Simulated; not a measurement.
Take TiS2 in the CdI2 type structure (space group P-3m1, No. 164; layered, stacked along the Cartesian z axis) as the base.

```
TiS2
1.0
    3.40998     0.00000     0.00000
   -1.70499     2.95313     0.00000
    0.00000     0.00000     5.74070
Ti S
1 2
Cartesian
  0.00000   0.00000   0.00000
  0.00000   1.96875   1.40597
  1.70499   0.98438   4.33474
```

Cartesian axes are those of the cell as printed.

Level of theory: r2SCAN+rVV10, PAW, cutoff 500 eV, spin-orbit coupling left out.

The change: an isotropic linear strain of +1.88 %; the atoms relax in the strained cell.

**Question.** Predict the stress tensor and what it implies for the stiffness.

**Answer.** Stress of the strained cell less that of the base (GPa, compression positive):
```
  -3.34    0.00    0.00
   0.00   -3.34    0.00
   0.00    0.00   -0.88
```

Then B = −ΔP/(ΔV/V₀) with ΔV/V₀ = 0.0575 gives secant stiffness values (nonlinear terms included at this strain): B (at held cell shape, above the free-shape value) ≈ 44 GPa.

As a check, the harmonic strain energy −½ V₀ Δσ:ε is 8.6 meV/atom; the computed energy rise is 9.1 meV/atom.

No phonon test of stability was made. All final runs are without spin polarisation.
